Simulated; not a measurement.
Data:

```xyz
2
Lattice="0.0037 2.1107 2.1055 2.1107 0.0037 2.1055 2.1144 2.1144 0.0000" Properties=species:S:1:pos:R:3 pbc="T T T"
Mg     0.0000     0.0000     0.0000
O      2.1144     2.1144     2.1055
```

Calculation: PBEsol, rigid bands (plane waves, PAW, scalar-relativistic). Condition of this run: uniaxial stress along [110] of -1 GPa (compression positive) (the target of the relaxation). How the cell was made: cell and atoms relaxed with PBEsol, then loaded as said.

Question: What conductivity effective mass do dilute electrons have at 300 K?

Answer: 0.35 mₑ.

Question: Predict the hole conductivity mass (n e² τ/σ) at 300 K, by direction if it differs.

Answer: 2.3 mₑ along each of the cubic axes x, y and z. The principal directions in the xy plane differ, though: under this tension holes are heavier along [110], the stress axis, and lighter along [1-10].

Question: And the band gap?

Answer: 4.59 eV at this level; semilocal functionals usually fall short of the measured gap.

Rigid bands, one relaxation time for all states, no polarons. Spin-orbit coupling is left out.
